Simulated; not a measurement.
A 191-atom cell of N vacancy (broken-bond start) in wurtzite AlN, charge 0, off equilibrium (a step of a relaxation). Level of theory: PBE, PAW (plane waves to 420 eV). Γ-point k-points, spin-polarised from a moment of 1 μB. The relaxation began from the geometry relaxed at the charge before, with small random moves. Other starts of this defect can end lower.

```
191
Lattice="12.521 0.000 0.000 0.000 10.844 0.000 0.000 0.000 15.054" Properties=species:S:1:pos:R:3 pbc="T T T"
Al     0.017     1.837     5.037
Al    -0.015     3.666     2.541
Al     1.637     0.873     2.498
Al     1.577     4.527     5.009
N     -0.027     3.604     4.423
N      1.564     0.893     4.429
N      1.601     4.511     1.899
Al    -0.004     1.814    10.027
Al     0.004     3.622     7.522
Al     1.571     0.905     7.523
Al     1.572     4.524    10.028
N     -0.002     1.816     6.920
N      0.004     3.621     9.435
N      1.560     0.906     9.438
N      1.561     4.515     6.922
Al    -0.035     1.813    14.940
Al    -0.003     3.627    12.523
Al     1.573     0.907    12.522
Al     1.589     4.552    15.014
N      0.000     1.813    11.952
N     -0.025     3.625    14.435
N      1.571     0.903    14.495
N      1.568     4.520    11.948
Al    -0.004     7.233     5.011
Al    -0.034     9.026     2.511
Al     1.565     6.332     2.504
Al     1.566     9.942     5.013
N     -0.004     7.232     1.898
N      0.001     9.044     4.409
N      1.567     6.325     4.405
N      1.588     9.966     1.899
Al     0.005     7.232    10.027
Al    -0.002     9.045     7.519
Al     1.569     6.334     7.520
Al     1.562     9.944    10.028
N      0.000     7.233     6.927
N     -0.002     9.043     9.438
N      1.565     6.335     9.431
N      1.562     9.948     6.916
Al    -0.001     7.228    15.033
Al     0.004     9.041    12.530
Al     1.569     6.335    12.534
Al     1.559     9.905    15.013
N     -0.003     7.236    11.940
N     -0.003     9.034    14.447
N      1.563     6.331    14.453
N      1.564     9.940    11.948
Al     3.134     1.816     5.016
Al     3.138     3.647     2.475
Al     4.705     0.903     2.494
Al     4.694     4.523     5.007
N      3.156     1.810     1.894
N      3.135     3.616     4.412
N      4.688     0.912     4.411
N      4.696     4.519     1.903
Al     3.132     1.807    10.024
Al     3.136     3.619     7.519
Al     4.700     0.911     7.518
Al     4.697     4.522    10.017
N      3.131     1.814     6.919
N      3.126     3.619     9.435
N      4.694     0.913     9.433
N      4.697     4.519     6.925
Al     3.135     1.802    15.066
Al     3.134     3.619    12.534
Al     4.699     0.903    12.526
Al     4.694     4.523    15.037
N      3.128     1.814    11.941
N      3.130     3.614    14.445
N      4.695     0.913    14.446
N      4.694     4.518    11.939
Al     3.128     7.234     5.004
Al     3.133     9.034     2.498
Al     4.698     6.335     2.500
Al     4.699     9.939     5.009
N      3.127     7.238     1.899
N      3.126     9.043     4.414
N      4.691     6.328     4.407
N      4.692     9.943     1.905
Al     3.135     7.231    10.020
Al     3.129     9.043     7.521
Al     4.691     6.330     7.517
Al     4.697     9.945    10.018
N      3.132     7.237     6.923
N      3.134     9.045     9.429
N      4.694     6.334     9.426
N      4.691     9.943     6.916
Al     3.135     7.234    15.033
Al     3.132     9.042    12.528
Al     4.698     6.333    12.535
Al     4.698     9.938    15.041
N      3.131     7.228    11.942
N      3.127     9.039    14.453
N      4.692     6.335    14.446
N      4.694     9.943    11.935
Al     6.262     1.819     5.007
Al     6.259     3.621     2.501
Al     7.814     0.903     2.498
Al     7.824     4.521     5.009
N      6.257     1.812     1.898
N      6.262     3.617     4.414
N      7.835     0.910     4.409
N      7.827     4.527     1.904
Al     6.266     1.810    10.023
Al     6.258     3.623     7.513
Al     7.825     0.904     7.512
Al     7.830     4.524    10.022
N      6.259     1.815     6.922
N      6.256     3.622     9.429
N      7.827     0.914     9.429
N      7.827     4.525     6.925
Al     6.259     1.809    15.039
Al     6.260     3.621    12.524
Al     7.822     0.911    12.531
Al     7.824     4.521    15.036
N      6.256     1.810    11.942
N      6.266     3.618    14.446
N      7.827     0.913    14.447
N      7.826     4.518    11.935
Al     6.266     7.237     5.004
Al     6.265     9.042     2.493
Al     7.827     6.335     2.500
Al     7.822     9.948     5.008
N      6.262     7.238     1.897
N      6.260     9.047     4.412
N      7.825     6.336     4.412
N      7.825     9.949     1.904
Al     6.265     7.235    10.026
Al     6.256     9.042     7.514
Al     7.827     6.325     7.515
Al     7.827     9.947    10.020
N      6.256     7.232     6.917
N      6.264     9.044     9.433
N      7.823     6.326     9.431
N      7.829     9.945     6.915
Al     6.256     7.233    15.040
Al     6.262     9.044    12.528
Al     7.829     6.330    12.527
Al     7.827     9.941    15.035
N      6.265     7.233    11.942
N      6.256     9.040    14.448
N      7.825     6.336    14.446
N      7.827     9.939    11.942
Al     9.387     1.817     5.017
Al     9.363     3.631     2.473
Al    10.906     0.907     2.482
Al    10.944     4.524     5.015
N      9.406     1.809     1.931
N      9.386     3.621     4.413
N     10.947     0.944     4.410
N     10.975     4.486     1.916
Al     9.392     1.809    10.027
Al     9.388     3.618     7.522
Al    10.960     0.910     7.526
Al    10.957     4.520    10.021
N      9.396     1.810     6.926
N      9.389     3.618     9.428
N     10.955     0.909     9.443
N     10.956     4.521     6.917
Al     9.363     1.803    15.060
Al     9.384     3.622    12.533
Al    10.952     0.902    12.522
Al    10.956     4.522    15.068
N      9.392     1.811    11.938
N      9.392     3.614    14.447
N     10.947     0.924    14.490
N     10.957     4.526    11.940
Al     9.389     7.238     5.008
Al     9.381     9.037     2.502
Al    10.961     6.333     2.500
Al    10.957     9.939     5.007
N      9.393     7.234     1.902
N      9.396     9.038     4.410
N     10.963     6.328     4.412
N     10.997     9.941     1.881
Al     9.387     7.229    10.023
Al     9.394     9.036     7.516
Al    10.957     6.329     7.523
Al    10.960     9.940    10.027
N      9.393     7.230     6.916
N      9.387     9.040     9.431
N     10.953     6.329     9.435
N     10.961     9.950     6.918
Al     9.390     7.236    15.041
Al     9.390     9.034    12.530
Al    10.950     6.332    12.527
Al    10.944     9.952    15.007
N      9.391     7.228    11.943
N      9.393     9.038    14.446
N     10.960     6.330    14.445
N     10.954     9.941    11.939
```

Which atoms (counted from 1) feel the largest forces, and how much energy is released by the end of this relaxation?


```tsv
atom	Fx	Fy	Fz	size (eV/Å)
Al2	1.07	-0.97	-0.24	1.46
N166	-0.60	-0.56	-1.13	1.40
Al3	-0.61	0.89	0.62	1.24
N148	-0.96	0.28	-0.55	1.14
Al146	1.10	-0.16	0.24	1.14
Al25	0.97	0.32	-0.24	1.06
```
Relaxation lowers the energy by 0.91 eV.
